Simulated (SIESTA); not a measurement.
SIESTA run on the (001) slab of Hf (cut from a parent of space group no. 194; 4 atoms in the cell): self-consistent single point.

Level of theory: SIESTA 5.4.2 with GGA PBE, numerical atomic orbitals TZP, PseudoDojo PBE standard norm-conserving potentials (rewritten from UPF to PSML).

```
Hf
1.0
    3.24250     0.00000     0.00000
   -1.62125     2.80809     0.00000
    0.00000     0.00000    19.56760
Hf
4
Cartesian
  0.00000   1.87206   5.99999
  1.62125   0.93603   8.52249
  0.00000   1.87206  11.04511
  1.62125   0.93603  13.56761
```

Reference input (self-consistent single point, DFT, GGA PBE, numerical atomic orbitals TZP, PseudoDojo PBE standard norm-conserving potentials (rewritten from UPF to PSML)): XC.functional = GGA; XC.authors = PBE; potentials = PseudoDojo PBE standard; PAO.BasisSize = TZP; PAO.EnergyShift = 0.01 Ry; MeshCutoff = 400 Ry; kgrid.MonkhorstPack = 9 9 1; OccupationFunction = MP; OccupationMPOrder = 0; ElectronicTemperature = 0.05 eV; MaxSCFIterations = 150; SCF.Mixer.Method = Broyden. This run's input differs from it in these lines:

```diff
@@ -29,4 +29,4 @@
 %block kgrid.MonkhorstPack
-    9   0   0  0.0
-    0   9   0  0.0
+    7   0   0  0.0
+    0   7   0  0.0
     0   0   1  0.0
```

The program printed (abridged):

```
        iscf     Eharris(eV)        E_KS(eV)     FreeEng(eV)     dDmax    Ef(eV) dHmax(eV)
   scf:    1    -6121.847889    -6130.239715    -6130.248034  1.485712 -2.585669  9.085084
   scf:    2    -5689.778269    -5998.342555    -5998.348274  0.473555 -2.176346 70.309617
   scf:    3    -6160.972738    -6133.314864    -6133.319902  0.346319 -2.800056  9.590301
   scf:    4    -6135.929520    -6134.861027    -6134.866097  0.138292 -3.177911  3.564018
   scf:    5    -6135.099550    -6135.174198    -6135.180670  0.018650 -3.213390  0.383692
   [... 76 lines left out ...]
   scf:   82    -6135.180714    -6135.180717    -6135.187096  0.000043 -3.204648  0.004773
   scf:   83    -6135.180719    -6135.180719    -6135.187096  0.000058 -3.204629  0.004620
   scf:   84    -6135.180716    -6135.180719    -6135.187097  0.000045 -3.204638  0.003581
   scf:   85    -6135.180719    -6135.180719    -6135.187097  0.000013 -3.204637  0.000801
SCF Convergence by DM+H criterion
max |DM_out - DM_in|         :     0.0000129380
max |H_out - H_in|      (eV) :     0.0008010238
SCF cycle converged after 85 iterations

Using DM_out to compute the final energy and forces

siesta: E_KS(eV) =            -6135.1807

siesta: E_KS - E_eggbox =     -6135.1807

siesta: Atomic forces (eV/Ang):
     1    0.000013   -0.000007    0.898787
     2   -0.000025    0.000014   -0.968062
     3    0.000025   -0.000014    0.967470
     4   -0.000013    0.000007   -0.898196
   Tot   -0.000000    0.000000    0.000000
   Max    0.968062
   Res    0.539113    sqrt( Sum f_i^2 / 3N )
   Max    0.968062    constrained

Stress tensor Voigt[x,y,z,yz,xz,xy] (kbar):       44.89       44.91       39.13       -0.00        0.00        0.01
(Free)E + p*V (eV/cell)    -6139.9662
   [... lines left out ...]
siesta: FreeEng =     -6135.187097
   [... lines left out ...]

siesta: Cell volume =        178.167407 Ang**3

siesta: Pressure (static):
siesta:                Solid            Molecule  Units
siesta:          -0.00029215         -0.00020334  Ry/Bohr**3
siesta:          -0.02682357         -0.01866980  eV/Ang**3
siesta:         -42.97610414        -29.91231270  kBar

siesta: Electric dipole (a.u.)  =    0.000000    0.000000    0.000009
siesta: Electric dipole (Debye) =    0.000000    0.000000    0.000022
```

The run converged in 85 iterations. Against the reference run the free energy falls by 5.3 meV/atom and the largest force goes from 0.902 to 0.968 eV/Å.

The starting cell comes from a database of computed structures (which also holds hypothetical and non-ambient phases and stackings), without a prior relaxation at this level. The slab is cut from that crystal, and its faces are unrelaxed. Its lattice was rescaled in the plane by a random factor within 2.5 % of one. Values carry the incompleteness of an atom-centred basis.

Cost on one core of a shared machine: roughly 2 min.
